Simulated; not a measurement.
Defect migration in Li2S (Fm-3m): interstitial H, charge state +1. All values below come from PBE, PAW (plane waves to 420 eV).

Settings: 96 host sites, the relaxed PBE lattice, the Γ point alone, smearing 0.01 eV, spin-restricted, no image-charge correction. Static, classical nuclei. The charge state is imposed; whether it is stable for some Fermi level was not computed. Sites that were not tried may lie lower.

Barriers: single points on a 2×2×2 k-point mesh shifted by half a step at the bands' geometries.

Relaxed starting cell (atoms counted from 1):

```xyz
97
Lattice="11.4108 0.0000 0.0000 0.0000 11.4108 0.0000 0.0000 0.0000 11.4108" Properties=species:S:1:pos:R:3 pbc="T T T"
Li     1.5846     1.5014     4.1112
Li     1.4308     1.4132    10.0083
Li     1.4265     7.1209     4.2686
Li     1.4312     7.1233     9.9723
Li     7.0982     1.4137     4.2641
Li     7.1218     1.4274     9.9839
Li     7.1331     7.1230     4.2635
Li     7.1341     7.1210     9.9716
Li     1.4256     4.2968     4.2699
Li     1.4333     4.2788     9.9746
Li     1.5375     9.9294     4.1572
Li     1.4315     9.9752     9.9972
Li     7.1310     4.2791     4.2620
Li     7.1338     4.2777     9.9716
Li     7.1088     9.9748     4.2632
Li     7.1217     9.9679     9.9842
S      0.0030    -0.0093    -0.0123
S      0.0035    -0.0518     5.6903
S      0.0028     5.6985    -0.0135
S      0.0029     5.7028     5.6919
S      5.7080    -0.0063    -0.0124
S      5.7081    -0.0091     5.6914
S      5.7083     5.6974    -0.0134
S      5.7084     5.6987     5.6923
Li     1.4327     4.2786     1.4099
Li     1.4249     4.2984     7.1143
Li     1.4320     9.9751     1.3877
Li     1.5379     9.9315     7.2262
Li     7.1341     4.2776     1.4128
Li     7.1310     4.2788     7.1226
Li     7.1225     9.9679     1.4013
Li     7.1089     9.9753     7.1204
Li     1.4311     1.4141     1.3783
Li     1.5884     1.5051     7.2785
Li     1.4315     7.1229     1.4117
Li     1.4267     7.1205     7.1155
Li     7.1227     1.4273     1.4014
Li     7.0978     1.4134     7.1199
Li     7.1339     7.1211     1.4126
Li     7.1330     7.1230     7.1208
S      0.0028     2.8248     2.8547
S      0.0027     2.8257     8.5309
S      0.0028     8.5740     2.8514
S      0.0029     8.5748     8.5315
S      5.7079     2.8481     2.8441
S      5.7083     2.8478     8.5406
S      5.7082     8.5482     2.8425
S      5.7083     8.5487     8.5418
Li     4.2934     1.4272     1.4016
Li     4.3183     1.4134     7.1201
Li     4.2823     7.1208     1.4128
Li     4.2832     7.1230     7.1206
Li     9.9856     1.4138     1.3774
Li     9.8281     1.5054     7.2784
Li     9.9852     7.1229     1.4117
Li     9.9901     7.1205     7.1157
Li     4.2820     4.2776     1.4128
Li     4.2855     4.2788     7.1227
Li     4.2934     9.9680     1.4016
Li     4.3075     9.9754     7.1205
Li     9.9836     4.2785     1.4100
Li     9.9919     4.2988     7.1142
Li     9.9848     9.9750     1.3876
Li     9.8796     9.9324     7.2257
S      2.8767    -0.0069     2.8184
S      2.8778    -0.0074     8.5673
S      2.8481     5.6984     2.8470
S      2.8481     5.6988     8.5376
S      8.5392    -0.0073     2.8180
S      8.5385    -0.0075     8.5676
S      8.5681     5.6989     2.8468
S      8.5684     5.6988     8.5375
Li     4.2853     4.2791     4.2622
Li     4.2825     4.2775     9.9716
Li     4.3072     9.9749     4.2632
Li     4.2943     9.9681     9.9839
Li     9.9913     4.2982     4.2699
Li     9.9833     4.2787     9.9746
Li     9.8795     9.9304     4.1573
Li     9.9854     9.9751     9.9971
Li     4.3169     1.4140     4.2640
Li     4.2943     1.4273     9.9835
Li     4.2830     7.1231     4.2637
Li     4.2823     7.1209     9.9717
Li     9.8287     1.5043     4.1081
Li     9.9860     1.4133    10.0082
Li     9.9903     7.1209     4.2684
Li     9.9856     7.1233     9.9723
S      2.8511     2.8480    -0.0130
S      2.8411     2.8254     5.6928
S      2.8526     8.5482    -0.0134
S      2.8431     8.5741     5.6924
S      8.5651     2.8481    -0.0134
S      8.5755     2.8255     5.6926
S      8.5640     8.5484    -0.0135
S      8.5735     8.5741     5.6924
H     -0.0025     1.3148     5.7016
```
Cell charge +1.

End state 1 differs by these moves (Å; atoms that move under 0.08 Å are left out):

```csv
atom,element,Δx,Δy,Δz
1,Li,0.00,0.08,0.07
11,Li,0.05,-0.11,0.02
28,Li,0.00,-0.06,-0.06
34,Li,-0.05,0.02,-0.11
54,Li,0.05,0.02,-0.11
64,Li,0.00,-0.06,-0.06
79,Li,-0.05,-0.11,0.02
85,Li,0.00,0.07,0.08
97,H,0.01,-1.33,-1.33
```

Question: Estimate the forward and backward barriers to end state 1 that PBE, PAW returns for this input.

Answer: forward 0.050 eV, backward 0.050 eV; at the saddle point atom 97 has neighbours 2 Li at 2.01; S at 1.37 Å. The saddle point's order was not checked, and it lies on a symmetry element of the cell, where a band can be held.
